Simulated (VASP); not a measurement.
## ZrN: energy against strain

ZrN (rock salt, Fm-3m, 12.133 Å³/atom and stress up to 0.03 GPa in the relaxed cell, cube axes along x, y and z) under a strain ε along a cube axis (axis z), the other axes held. PBE in VASP (plane waves, PAW), 600 eV, 16×16×16 Γ-centred mesh, Methfessel-Paxton smearing 0.10 eV; ions are relaxed, or left where forces stay under 0.02 eV/Å, within the symmetry of each cell.

Here s stands for strain and y for E less E0.

| strain (%) | E less E0 (meV/atom) |
|---|---|
| -1.50 | 4.92 |
| -1.00 | 2.20 |
| -0.50 | 0.58 |
| 0.00 | 0.00 |
| 0.50 | 0.40 |
| 1.00 | 1.74 |
| 1.50 | 3.97 |
| 3.00 | ? |

**Question.** Fit y against s with a parabola, and predict the withheld value at s = 3.00.

**Answer.** Least squares gives y = -0.004 - 0.2821·s + 1.9767·s². Residuals (row less fit): 0.053, -0.055, -0.051, 0.004, 0.051, 0.049, -0.050; standard error 0.063 (degrees of freedom: 4). Twice the quadratic coefficient over the volume, 2 × 1.9767 meV × 10⁴ × 0.1602 / 12.133 Å³, is the elastic constant C11 = about 520 GPa. At the withheld row, y = -0.004 - 0.2821 × 3.0 + 1.9767 × 3.0² = 16.940 meV/atom. The calculation gives 15.55 meV/atom, 1.390 meV/atom below the prediction (8.9 % of the range of y in the table). The row lies outside the fitted rows, so this is an extrapolation. From the scatter of the fitted rows alone, a prediction at this place has a standard error of 0.242 meV/atom, so the miss is 5.7 times that.

A polynomial of degree 3 through the 12 other runs of the series gives 15.43 there, so most of the miss is curvature that the fit leaves out. In a metal these values are sensitive to mesh and smearing; energies are taken to zero smearing, stresses follow the free energy. The runs aren't spin-polarised. For ZrN: the electron count is odd and the run is not spin-polarised, which forces a metal. Rows are the converged runs of the series near zero and its far end, less any whose ions stayed unrelaxed beside relaxed ones; series whose fitted rows scatter by over a few per cent of the range, as at a crossing or softening among them, aren't shown in this form. Most that stay on the fit to the last digits aren't either.
